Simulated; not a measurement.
# Step by step: energy of configuration A over configuration B

Subject: the energy of configuration A over configuration B. The value is E(A) − E(B).

A: a slab of C (diamond, Fd-3m) cut along (111), 6 atoms, hexagonal cell of 2.53 Å (5.5 Å²), symmetry P-6m2, 4.8 Å thick under 16 Å of vacuum, in-plane vectors held at the crystal's; planes from bottom to top: H | C × 4 | H; added, foreign or displaced atoms, above the top plane and below the bottom plane: H bound to 1 C at 1.11 Å; CH bound through C to 3 C at 1.54 Å, in the stacking-fault site straight above the bottom CH, so that the bonds about the slab's middle are eclipsed as in hexagonal diamond (in B they are staggered, as in cubic diamond); spin state with PBE: run without spin.

B: a slab of C (diamond, Fd-3m) cut along (111), 6 atoms, hexagonal cell of 2.53 Å (5.5 Å²), symmetry P-3m1, 4.8 Å thick under 16 Å of vacuum, in-plane vectors held at the crystal's; planes from bottom to top: H | C × 4 | H; added, foreign or displaced atoms, above the top plane and below the bottom plane: two times H bound to 1 C at 1.11 Å; spin state with PBE: run without spin.

Method: PAW, neutral cells at 0 K with nuclei at rest, on structures from PBE. The program runs with its PAW set soft_1. Other levels take these structures. The lattices are those relaxed with PBE, so at other levels the solids can be strained. A dispersion term (D3(BJ), or D4 for r2SCAN) was computed beside these levels and is taken off wherever the name lacks it. Cell A has symmetry P-6m2 and got no random move, so less symmetric positions, which may lie lower, weren't tried. Cell B has symmetry P-3m1 and got no random move, so less symmetric positions, which may lie lower, weren't tried.

Total energies of the cells in eV, at zero smearing width. They compare only within one column; the weights balance every element.

```json
[
 {"cell": "A: C(111) slab with CH + H", "atoms": "6", "weight": "+1", "r2SCAN": "-1038.68843"},
 {"cell": "B: C(111) slab with 2 H", "atoms": "6", "weight": "−1", "r2SCAN": "-1038.75540"}
]
```

r2SCAN: (-1038.68843) − (-1038.75540) = 0.067 eV.
